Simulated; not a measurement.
**PbSe: response to strain**

Consider PbSe in the rock salt structure (space group Fm-3m, No. 225; a = 6.218 Å). Axes: x, y, z lie along the cube axes.

Strains are applied to the cell and any free atomic positions relax; under biaxial strain the out-of-plane vector relaxes too.

All numbers come from PBE (PAW; 420 eV plane waves; scalar-relativistic without spin-orbit coupling), earlier PAW set.

```csv
change,band gap,space group,gap character
base,0.44 eV,Fm-3m (No. 225),direct at L
"biaxial strain +0.55 %, plane normal [001], relaxed out of plane",0.47 eV,I4/mmm (No. 139),direct at N
"biaxial strain +1.26 %, plane normal [110], relaxed out of plane",0.39 eV,Immm (No. 71),"indirect, S → R"
"biaxial strain +4.69 %, plane normal [111], relaxed out of plane",0.07 eV,R-3m (No. 166),"indirect, L → T"
isotropic strain −3.35 %,0.09 eV,Fm-3m (No. 225),direct at L
isotropic strain −3.29 %,0.10 eV,Fm-3m (No. 225),direct at L
```

A biaxial case was relaxed in a doubled cell and then solved in the primitive one. With Pb present, leaving out spin-orbit coupling can change the band edges. No phonon test of stability was made. The zero or small gap of PbSe under biaxial strain +4.69 %, plane normal [111], relaxed out of plane, PbSe under isotropic strain −3.35 % and PbSe under isotropic strain −3.29 % can change with the level of theory. Labels are those of the standard path for the cell's own space group.
